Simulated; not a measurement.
Electronic density of states of amorphous gallium oxide (Ga₂₄O₃₆), density 4.97 g/cm³, on a 2×2×2 Γ-centred mesh with a Gaussian width of 0.1 eV; energies count from the Fermi level, whose place inside the gap is arbitrary. Cell and mesh are small, so fine structure isn't converged. Method: PBE, scalar-relativistic without spin-orbit coupling (plane waves to 420 eV, PAW). Sampling: a 2×2×2 Γ-centred mesh; Fermi-Dirac width 0.02 eV; no spin polarisation. At PBE the levels at the filled edge of the gap are localised (band-tail or defect states), and the nearest spread-out levels lie 2.1 eV apart at the zone centre.

It comes from a melt-quench run on a machine-learned potential (CHGNet), relaxed afterwards by DFT. O atoms were pushed apart under 1.9 Å during the dynamics, to hinder bonds among them. It is the lowest in DFT energy of 2 quenches. It is a model cell: composition and starting density were chosen by hand, and all elements were melted together. No dispersion term was used. Its density started from a set value of 5.04 and ended at 4.97 g/cm³. The simulated quench (nominally 88 K/ps over its main leg) is rapid and tends to freeze in more defects than a deposited or slowly cooled glass has. A cell of this size samples the disorder only roughly. The volume was free in the relaxation, at fixed shape. Stress components on the final sampling reach 0.9 GPa.

| E - EF (eV) | states/(eV atom) |
|---|---|
| -12.00 | 0.00 |
| -11.90 | 0.00 |
| -11.80 | 0.00 |
| -11.70 | 0.00 |
| -11.60 | 0.00 |
| -11.50 | 0.00 |
| -11.40 | 0.00 |
| -11.30 | 0.00 |
| -11.20 | 0.00 |
| -11.10 | 0.00 |
| -11.00 | 0.00 |
| -10.90 | 0.00 |
| -10.80 | 0.00 |
| -10.70 | 0.00 |
| -10.60 | 0.00 |
| -10.50 | 0.00 |
| -10.40 | 0.00 |
| -10.30 | 0.00 |
| -10.20 | 0.00 |
| -10.10 | 0.00 |
| -10.00 | 0.00 |
| -9.90 | 0.00 |
| -9.80 | 0.00 |
| -9.70 | 0.00 |
| -9.60 | 0.00 |
| -9.50 | 0.00 |
| -9.40 | 0.00 |
| -9.30 | 0.00 |
| -9.20 | 0.00 |
| -9.10 | 0.00 |
| -9.00 | 0.00 |
| -8.90 | 0.00 |
| -8.80 | 0.00 |
| -8.70 | 0.00 |
| -8.60 | 0.00 |
| -8.50 | 0.00 |
| -8.40 | 0.00 |
| -8.30 | 0.00 |
| -8.20 | 0.00 |
| -8.10 | 0.00 |
| -8.00 | 0.01 |
| -7.90 | 0.05 |
| -7.80 | 0.10 |
| -7.70 | 0.17 |
| -7.60 | 0.18 |
| -7.50 | 0.26 |
| -7.40 | 0.33 |
| -7.30 | 0.32 |
| -7.20 | 0.33 |
| -7.10 | 0.36 |
| -7.00 | 0.35 |
| -6.90 | 0.29 |
| -6.80 | 0.33 |
| -6.70 | 0.46 |
| -6.60 | 0.43 |
| -6.50 | 0.32 |
| -6.40 | 0.24 |
| -6.30 | 0.23 |
| -6.20 | 0.29 |
| -6.10 | 0.30 |
| -6.00 | 0.29 |
| -5.90 | 0.28 |
| -5.80 | 0.25 |
| -5.70 | 0.27 |
| -5.60 | 0.29 |
| -5.50 | 0.28 |
| -5.40 | 0.29 |
| -5.30 | 0.33 |
| -5.20 | 0.42 |
| -5.10 | 0.45 |
| -5.00 | 0.48 |
| -4.90 | 0.40 |
| -4.80 | 0.44 |
| -4.70 | 0.56 |
| -4.60 | 0.55 |
| -4.50 | 0.54 |
| -4.40 | 0.53 |
| -4.30 | 0.48 |
| -4.20 | 0.47 |
| -4.10 | 0.51 |
| -4.00 | 0.55 |
| -3.90 | 0.57 |
| -3.80 | 0.58 |
| -3.70 | 0.63 |
| -3.60 | 0.64 |
| -3.50 | 0.61 |
| -3.40 | 0.60 |
| -3.30 | 0.56 |
| -3.20 | 0.58 |
| -3.10 | 0.65 |
| -3.00 | 0.67 |
| -2.90 | 0.65 |
| -2.80 | 0.62 |
| -2.70 | 0.69 |
| -2.60 | 0.72 |
| -2.50 | 0.70 |
| -2.40 | 0.71 |
| -2.30 | 0.77 |
| -2.20 | 0.81 |
| -2.10 | 0.91 |
| -2.00 | 0.88 |
| -1.90 | 0.85 |
| -1.80 | 0.86 |
| -1.70 | 0.93 |
| -1.60 | 1.00 |
| -1.50 | 0.97 |
| -1.40 | 0.86 |
| -1.30 | 0.70 |
| -1.20 | 0.63 |
| -1.10 | 0.65 |
| -1.00 | 0.57 |
| -0.90 | 0.35 |
| -0.80 | 0.10 |
| -0.70 | 0.01 |
| -0.60 | 0.00 |
| -0.50 | 0.00 |
| -0.40 | 0.00 |
| -0.30 | 0.00 |
| -0.20 | 0.00 |
| -0.10 | 0.00 |
| 0.00 | 0.00 |
| 0.10 | 0.00 |
| 0.20 | 0.00 |
| 0.30 | 0.00 |
| 0.40 | 0.00 |
| 0.50 | 0.00 |
| 0.60 | 0.00 |
| 0.70 | 0.00 |
| 0.80 | 0.02 |
| 0.90 | 0.02 |
| 1.00 | 0.00 |
| 1.10 | 0.00 |
| 1.20 | 0.00 |
| 1.30 | 0.00 |
| 1.40 | 0.00 |
| 1.50 | 0.00 |
| 1.60 | 0.00 |
| 1.70 | 0.01 |
| 1.80 | 0.03 |
| 1.90 | 0.04 |
| 2.00 | 0.04 |
| 2.10 | 0.04 |
| 2.20 | 0.04 |
| 2.30 | 0.05 |
| 2.40 | 0.06 |
| 2.50 | 0.05 |
| 2.60 | 0.05 |
| 2.70 | 0.08 |
| 2.80 | 0.06 |
| 2.90 | 0.08 |
| 3.00 | 0.10 |
| 3.10 | 0.07 |
| 3.20 | 0.06 |
| 3.30 | 0.06 |
| 3.40 | 0.07 |
| 3.50 | 0.11 |
| 3.60 | 0.10 |
| 3.70 | 0.09 |
| 3.80 | 0.16 |
| 3.90 | 0.19 |
| 4.00 | 0.19 |
| 4.10 | 0.17 |
| 4.20 | 0.16 |
| 4.30 | 0.19 |
| 4.40 | 0.27 |
| 4.50 | 0.30 |
| 4.60 | 0.27 |
| 4.70 | 0.24 |
| 4.80 | 0.22 |
| 4.90 | 0.22 |
| 5.00 | 0.32 |
| 5.10 | 0.31 |
| 5.20 | 0.24 |
| 5.30 | 0.26 |
| 5.40 | 0.33 |
| 5.50 | 0.39 |
| 5.60 | 0.32 |
| 5.70 | 0.29 |
| 5.80 | 0.32 |
| 5.90 | 0.32 |
| 6.00 | 0.30 |
| 6.10 | 0.36 |
| 6.20 | 0.35 |
| 6.30 | 0.28 |
| 6.40 | 0.30 |
| 6.50 | 0.32 |
| 6.60 | 0.25 |
| 6.70 | 0.26 |
| 6.80 | 0.31 |
| 6.90 | 0.31 |
| 7.00 | 0.36 |
| 7.10 | 0.33 |
| 7.20 | 0.36 |
| 7.30 | 0.41 |
| 7.40 | 0.36 |
| 7.50 | 0.33 |
| 7.60 | 0.34 |
| 7.70 | 0.39 |

The level gap on this mesh is 1.72 eV; the broadening fills part of it in the curve.
